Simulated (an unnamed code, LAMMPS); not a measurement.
# Amorphous Si, 512 atoms, melt quenched at 100 K/ps, density 0.99 of the crystal's

Cell 21.95 × 21.95 × 21.95 Å, Si512, 512 atoms. Prepared with LAMMPS with Tersoff's 1989 multicomponent potential (SiCGe.tersoff): melt at 4000 K, cooled from 2800 to 500 K at 100 K/ps at fixed volume, minimised. 

Calculation: PBE, support functions at accuracy medium on the grid of 420 eV (PAW; the unnamed code).

Basis: localised support functions (accuracy medium) on a full density matrix. k-points: zone centre alone; occupations: Fermi-Dirac, 0.030 eV; spin polarisation not allowed. No spin-orbit coupling.

The relaxation was stopped after a set number of steps, with force components up to 0.300 eV/Å left.

```yaml
energy over the perfect crystal(s), per atom: 0.256 eV/atom
electronic_character_of_the_cell: no gap resolved at this smearing
coordination (neighbours within 2.825 Å): 2.0 % 3-fold, 87.1 % 4-fold, 10.5 % 5-fold, 0.4 % 6-fold
Si-Si bonds, mean ± spread: 2.412 ± 0.078 Å
bond angles, mean ± spread: 108.2° ± 15.7°
pressure: -1.32 GPa
cost_of_the_final_run: very roughly 30 core-minutes, 15 SCF iterations, 10 GiB
```
